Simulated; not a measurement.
Take Zn in the hcp (Mg type) structure (space group P6_3/mmc, No. 194; a = 2.613 Å, c = 4.781 Å; relaxed with 0.1 eV smearing) as the base. Axes: x lies along a and z along c of the hexagonal cell.

Method: PBEsol, no spin-orbit coupling.

Before the change:

```
Item                             Value
-----------------------------  -------
Shortest interatomic distance  2.613 Å
```

Modification: tensile biaxial strain of 1.50 % in the plane normal to [001], as in epitaxy on a mismatched substrate; the out-of-plane cell vector and the atoms relax.

Q: How does this affect the in-plane stress?

A: The mean in-plane stress (compression positive) comes out as -2.3 GPa.

Q: How does this affect the out-of-plane strain?

A: The out-of-plane strain comes out as -1.88 %.

The stress and strain are rough, since the cell of Zn depends strongly on smearing and k-mesh. These runs used 0.1 eV (Fermi-Dirac) and meshes of 25 × 25 × 13 (unstrained) and 25 × 25 × 12 (strained). With 0.05 eV and 20 × 20 × 10, the unstrained crystal relaxes to a = 2.636 Å and c = 4.657 Å instead, a shift in c larger than the one found here under strain.

No phonon test of stability was made.
